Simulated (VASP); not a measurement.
InSb: transverse stress against strain

InSb (zinc blende, F-43m, 34.620 Å³/atom and stress up to 0.05 GPa in the relaxed cell, cube axes along x, y and z) under a strain ε along a cube axis (axis z), the other axes held. PBEsol in VASP (plane waves, PAW), 480 eV, 8×8×8 Γ-centred mesh, Methfessel-Paxton smearing 0.10 eV; ions are relaxed, or left where forces stay under 0.02 eV/Å, within the symmetry of each cell. Stress is positive for a compressed cell.

Here s stands for strain and y for stress xx.

```
strain (%)  stress xx (GPa)
----------  ---------------
-1.50                  0.60
-1.00                  0.41
-0.50                  0.23
0.00                   0.05
0.50                  -0.12
1.00                  -0.28
1.50                  -0.43
3.00                      ?
```

The 7 complete rows are fitted with a straight line, y against s. Means: s 0, y 0.066. About the means, the sum of products is -2.4100 and the sum of squares of s is 7.0000; the slope is their ratio. Least squares gives y = 0.066 - 0.3443·s. Residuals (row less fit): 0.018, 0.000, -0.008, -0.016, -0.014, -0.002, 0.020; standard error 0.016 (degrees of freedom: 5). The slope gives the elastic constant C12 = 34.4 ± 0.6 GPa (± standard error of the fit, which holds the terms cut off).

Task: Estimate the missing y (s = 3.00); what did the run itself give?

Result: y = 0.066 - 0.3443 × 3.0 = -0.967 GPa. The calculation gives -0.86 GPa, 0.107 GPa above the prediction (7.3 % of the range of y in the table). The row lies outside the fitted rows, so this is an extrapolation. From the scatter of the fitted rows alone, a prediction at this place has a standard error of 0.025 GPa, so the miss is 4.3 times that.

A polynomial of degree 2 through the 12 other runs of the series gives -0.86 there, so most of the miss is curvature that the fit leaves out. This level leaves no gap over 0.05 eV at strain -1.00, -0.50, 0.00, 0.50, 1.00, 1.50, 3.00 %. Spin-orbit coupling is left out, which can shift these values for the heavy elements here. Rows are the converged runs of the series near zero and its far end, less any whose ions stayed unrelaxed beside relaxed ones; series whose fitted rows scatter by over a few per cent of the range, as at a crossing or softening among them, aren't shown in this form. Most that stay on the fit to the last digits aren't either.
